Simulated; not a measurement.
**A self-consistent single point of CoS2 (Pa-3, 12 atoms in the cell) with the unnamed code**

Method: LDA (PW92), default PAW files made with PBE (plane waves; the unnamed code).

Input:

Unnamed-code input:
```yaml
crystal:
  lattice:
    - [5.450992, 0.000000, 0.000000]
    - [0.000000, 5.450992, 0.000000]
    - [0.000000, 0.000000, 5.450992]
  atoms:
    - { symbol: Co, position: [0.000000, 0.000000, 0.000000], spin: 3.0 }
    - { symbol: Co, position: [0.500000, 0.000000, 0.500000], spin: 3.0 }
    - { symbol: Co, position: [0.500000, 0.500000, 0.000000], spin: 3.0 }
    - { symbol: Co, position: [0.000000, 0.500000, 0.500000], spin: 3.0 }
    - { symbol: S, position: [0.389870, 0.389870, 0.389870] }
    - { symbol: S, position: [0.110130, 0.610130, 0.889870] }
    - { symbol: S, position: [0.889870, 0.110130, 0.610130] }
    - { symbol: S, position: [0.610130, 0.889870, 0.110130] }
    - { symbol: S, position: [0.610130, 0.610130, 0.610130] }
    - { symbol: S, position: [0.889870, 0.389870, 0.110130] }
    - { symbol: S, position: [0.110130, 0.889870, 0.389870] }
    - { symbol: S, position: [0.389870, 0.110130, 0.889870] }
basis:
  ecutwfc: 30.9 Ry
kpoints:
  mp_grid:
    grid: [4, 4, 4]
hamiltonian:
  xc: lda
  pseudopotentials:
    kind: paw
magnetization:
  spin_polarized: true
scf:
  occupations:
    method: gaussian
    width: 0.0147 Ry
output:
  forces: true
  eigenvalues: true
  stress: true
```

Output (repeated stretches shortened):

```
WARN dft: RAYON_NUM_THREADS=1 ignored (pool sized by the plan → 1); use --threads N
Pseudopotentials: kind: paw
Pseudopotential: Co, paw, valence charge 17
Pseudopotential: S, paw, valence charge 6
Crystal: 12 atoms, lattice volume = 161.967 Å³
Basis set: ecut = 420.4159175005146 eV, 3191 PW (Γ)
Bands: 77, of which v1, the nominal top of the filled ones, is band 58 counted from 1 (57 counted from 0)
Symmetry: 24 space group operations
Space group: Pa-3 (ITA 205), of the structure as read, at distance tolerance 5.5e-5 Å
Magnetic group: BNS 205.33 (UNI 1535), of the structure as read, at distance tolerance 5.5e-5 Å
k-points: 11 of 64
PAW frozen core: Co, regenerated for the run's functional, and the local potential with it
PAW frozen core: S, regenerated for the run's functional, and the local potential with it
Initial density: superposition of atomic densities (chi_scale 0.1, normalization cell, long waves kept (reshape's long-wave potential 0.00 eV rms))
Starting moments: Σ|m| = 12 μB on 4 of 12 sites
Initial wavefunctions: pseudopotential atomic-orbital guess
Eigensolver: davidson
Functional: x = slater, c = lda
SCF iter   1: F=—  HF=-27209.321404 eV  |F-HF|=—  |Δ(HF+E_count)|=         —  Δρ=1.40e-1 (↑1.32e-1 ↓1.40e-1)  dr2=5.32e0  dr2_m=2.61e1  M=3.969 μB ∫|m|=4.331 μB  β_m=0.30  ethr=3.10e-3  ⟨swp⟩=6.3  Hψ=6592  notcnv=0  defer=1
Mixer restart at iter 1: flushing history
all-band conjugate gradients solve this SCF's bands
preconditioner: auto → Kerker (q_TF=auto, 2.581 Å⁻¹)
spin=Collinear: Kerker preconditioning applied to the charge; magnetization (m = ρ↑ − ρ↓) channel mixes plain (no charge-response kernel on spin).
SCF iter   2: F=—  HF=-27211.129578 eV  |F-HF|=—  |Δ(HF+E_count)|=    1.81e0  Δρ=1.09e-1 (↑9.23e-2 ↓1.09e-1)  dr2=4.71e0  dr2_m=1.41e1  M=3.885 μB ∫|m|=4.156 μB  β_m=0.65  ethr=3.10e-3  ⟨swp⟩=2.0  Hψ=2077  notcnv=0  defer=100
SCF iter   3: F=—  HF=-27214.111256 eV  |F-HF|=—  |Δ(HF+E_count)|=    2.98e0  Δρ=3.78e-2 (↑3.78e-2 ↓1.08e-2)  dr2=8.86e-1  dr2_m=5.78e-1  M=2.574 μB ∫|m|=2.746 μB  β_m=0.59  ethr=3.10e-3  ⟨swp⟩=3.4  Hψ=3460  notcnv=0  defer=198
SCF iter   4: F=—  HF=-27213.789269 eV  |F-HF|=—  |Δ(HF+E_count)|=   3.22e-1  Δρ=1.39e-2 (↑7.69e-3 ↓1.39e-2)  dr2=2.58e-1  dr2_m=1.46e-1  M=2.243 μB ∫|m|=2.380 μB  β_m=0.65  ethr=7.64e-4  ⟨swp⟩=2.1  Hψ=3396  notcnv=0  defer=198
SCF iter   5: F=—  HF=-27213.626750 eV  |F-HF|=—  |Δ(HF+E_count)|=   1.63e-1  Δρ=1.58e-2 (↑8.57e-3 ↓1.58e-2)  dr2=6.52e-1  dr2_m=2.37e-2  M=2.120 μB ∫|m|=2.210 μB  β_m=0.78  ethr=2.23e-4  ⟨swp⟩=2.4  Hψ=2845  notcnv=0  defer=198
SCF iter   6: F=—  HF=-27213.835565 eV  |F-HF|=—  |Δ(HF+E_count)|=   2.09e-1  Δρ=1.21e-2 (↑7.03e-3 ↓1.21e-2)  dr2=4.13e-1  dr2_m=1.05e-2  M=2.299 μB ∫|m|=2.389 μB  β_m=0.89  ethr=2.23e-4  ⟨swp⟩=1.1  Hψ=1985  notcnv=0  defer=198
SCF iter   7: F=—  HF=-27213.855434 eV  |F-HF|=—  |Δ(HF+E_count)|=   1.99e-2  Δρ=1.38e-3 (↑1.24e-3 ↓1.38e-3)  dr2=7.60e-3  dr2_m=3.85e-5  M=2.355 μB ∫|m|=2.450 μB  β_m=0.90  ethr=2.23e-4  ⟨swp⟩=2.0  Hψ=2291  notcnv=0  defer=198
SCF iter   8: F=—  HF=-27213.856602 eV  |F-HF|=—  |Δ(HF+E_count)|=   1.17e-3  Δρ=2.83e-4 (↑2.38e-4 ↓2.83e-4)  dr2=4.14e-4  dr2_m=1.62e-6  M=2.353 μB ∫|m|=2.447 μB  β_m=0.95  ethr=6.55e-6  ⟨swp⟩=2.1  Hψ=3165  notcnv=0  defer=198
SCF iter   9: F=—  HF=-27213.856628 eV  |F-HF|=—  |Δ(HF+E_count)|=   2.57e-5  Δρ=8.87e-5 (↑8.15e-5 ↓8.87e-5)  dr2=2.61e-5  dr2_m=2.71e-8  M=2.353 μB ∫|m|=2.447 μB  β_m=0.90  ethr=3.57e-7  ⟨swp⟩=2.0  Hψ=2065  notcnv=0  defer=198
SCF iter  10: F=—  HF=-27213.856624 eV  |F-HF|=—  |Δ(HF+E_count)|=   3.97e-6  Δρ=3.22e-5 (↑9.51e-6 ↓3.22e-5)  dr2=1.23e-6  dr2_m=5.78e-7  M=2.353 μB ∫|m|=2.447 μB  β_m=0.95  ethr=2.25e-8  ⟨swp⟩=2.0  Hψ=2057  notcnv=0  defer=198
SCF iter  11: F=—  HF=-27213.856624 eV  |F-HF|=—  |Δ(HF+E_count)|=   3.71e-7  Δρ=8.63e-6 (↑8.63e-6 ↓2.92e-6)  dr2=4.55e-8  dr2_m=4.19e-8  M=2.352 μB ∫|m|=2.446 μB  β_m=0.97  ethr=1.06e-9  ⟨swp⟩=2.0  Hψ=2165  notcnv=0  defer=198
SCF iter  12: F=—  HF=-27213.856624 eV  |F-HF|=—  |Δ(HF+E_count)|=   6.59e-9  Δρ=1.10e-5 (↑1.75e-6 ↓1.10e-5)  dr2=2.05e-7  dr2_m=3.78e-8  M=2.351 μB ∫|m|=2.445 μB  β_m=0.97  ethr=3.92e-11  ⟨swp⟩=2.3  Hψ=2550  notcnv=0  defer=198
SCF iter  13: F=—  HF=-27213.856624 eV  |F-HF|=—  |Δ(HF+E_count)|=   1.82e-8  Δρ=1.12e-6 (↑1.12e-6 ↓2.24e-7)  dr2=1.77e-9  dr2_m=5.74e-10  M=2.352 μB ∫|m|=2.445 μB  β_m=0.91  ethr=3.92e-11  ⟨swp⟩=2.1  Hψ=2554  notcnv=0  defer=198
SCF iter  14: F=-27213.856624 eV  HF=-27213.856624 eV  |F-HF|=4.40e-10  |Δ(HF+E_count)|=  6.55e-11  Δρ=5.17e-7 (↑1.43e-7 ↓5.17e-7)  dr2=4.75e-10  dr2_m=5.91e-11  M=2.351 μB ∫|m|=2.445 μB  ethr=1.52e-12  ⟨swp⟩=8.3  Hψ=7144  notcnv=0
SCF 1 converged in 14 iterations: F = -27213.856624 eV  dr2 = 4.75e-10
SCF converged after 14 iterations
Magnetization: 2.3515 μB (59.1757 up, 56.8243 down)
Absolute magnetization: 2.4455 μB (∫|ρ↑−ρ↓|, with the PAW one-centre terms)
Spin contamination: 0.0277 ħ² per cell (⟨S²⟩ above its minimum at these occupations)
Per-site moments (μB) at R_I (Å): [(0.513985193353693, 0.9439984224827482), (0.5139851933536925, 0.9439984224827485), (0.5139851933536932, 0.9439984224827485), (0.5139851933536929, 0.9439984224827485), (0.02424155684880246, 0.8578191945543814), [...]
Free energy (F): -27213.856624 eV
Harris-Foulkes:  -27213.856624 eV  (|F-HF|=4.40e-10)
Internal energy: -27213.676117 eV  (E = F + TS)
E sigma→0 (E₀):  -27213.766370 eV
Entropy (-TS):   -0.180508 eV (-15.042 meV/atom)
Fermi energy:    12.988346 eV
--- Per-component energies (eV) ---
  E_band       = -1153.037621
  E_kinetic    = 2688.093542
  E_local      = -16048.297617  (includes V_loc(G=0)·N_el)
  E_nonlocal   = 2085.383731
  E_hartree    = 6829.649882
  E_xc         = -1407.327831
  E_vxc        = -1529.511127  (∫ρ·V_xc dr)
  E_paw        = -10364.620807  (= ΣΔE_a)
  E_vpaw       = -2008.002574  (= ΣTr[D̂ρ^β])
  E_aug_tail   = 0.000011  (compensation charges beyond the density's cutoff)
  E_ewald      = -10999.455612
  E_core_change = 2.898583  (= ΣΔE_core)
  E_smearing   = -0.180508  (= −TS)
  E_closure    = 0.000000  (closes the sum)
  Σ components = -27213.856624   (vs F -27213.856624, Δ=0.00e0)
--- Forces (eV/Å), atoms counted from 1 ---
  atom   1  Co     0.00000000    -0.00000000     0.00000000
  atom   2  Co     0.00000000    -0.00000000    -0.00000000
  atom   3  Co     0.00000000     0.00000000    -0.00000000
  atom   4  Co     0.00000000     0.00000000     0.00000000
  atom   5  S     -0.46411729    -0.46411729    -0.46411729
  atom   6  S      0.46411729     0.46411729    -0.46411729
  atom   7  S     -0.46411729     0.46411729     0.46411729
  atom   8  S      0.46411729    -0.46411729     0.46411729
  atom   9  S      0.46411729     0.46411729     0.46411729
  atom  10  S     -0.46411729    -0.46411729     0.46411729
  atom  11  S      0.46411729    -0.46411729    -0.46411729
  atom  12  S     -0.46411729     0.46411729    -0.46411729
  max |Σ_I F_I| component: 5.00e-16 eV/Å
--- Stress (GPa, compression-positive) ---
       -6.307292       0.000000       0.000000
        0.000000      -6.307292       0.000000
        0.000000       0.000000      -6.307292
  P = ⅓ Tr σ = -6.3073 GPa (-63.073 kbar)
  The stress holds the Pulay correction. Without it, at fixed plane waves, as pw.x and ABINIT print it: P = -6.3890 GPa
--- Band table (eV; the first three rows and the last of 22) ---
  k-point 0 ↑: bands = ["-81.8999", "-81.8997", "-81.8997", "-81.8997", "-45.6644", "-45.6644", "-45.6644", "-45.6636", "-45.6636", "-45.6632", "-45.6632", "-45.6632", "-45.4974", "-45.4973", "-45.4973", "-45.4973", "-5.0221", "-3.1334", "-3.1334", [...]
  k-point 1 ↑: bands = ["-81.8998", "-81.8997", "-81.8997", "-81.8997", "-45.6643", "-45.6643", "-45.6643", "-45.6637", "-45.6635", "-45.6633", "-45.6633", "-45.6633", "-45.4974", "-45.4973", "-45.4972", "-45.4972", "-4.8096", "-3.5079", "-3.0934", [...]
  k-point 2 ↑: bands = ["-81.8998", "-81.8998", "-81.8997", "-81.8997", "-45.6641", "-45.6641", "-45.6640", "-45.6640", "-45.6635", "-45.6635", "-45.6634", "-45.6634", "-45.4974", "-45.4974", "-45.4973", "-45.4973", "-4.2310", "-4.2310", "-3.0500", [...]
  k-point 10 ↓: bands = ["-81.2922", "-81.2922", "-81.2922", "-81.2922", "-45.0629", "-45.0629", "-45.0629", "-45.0629", "-45.0617", "-45.0617", "-45.0617", "-45.0617", "-44.9371", "-44.9371", "-44.9371", "-44.9371", "-3.4466", "-3.4466", "-3.4466", [...]
```

The run converged in 14 iterations.

The starting cell comes from a database of published, mostly measured structures (it also holds non-ambient and calculated ones), without a prior relaxation at this level. Its lattice was rescaled by a random factor within 2.5 % of one. The moments shrank to a small part of their start, a low-spin state that need not be the lowest. With a pressure of about -6 GPa the cell is away from its equilibrium volume at this level. The unnamed code's pressure includes its estimate of the finite-basis (Pulay) stress.
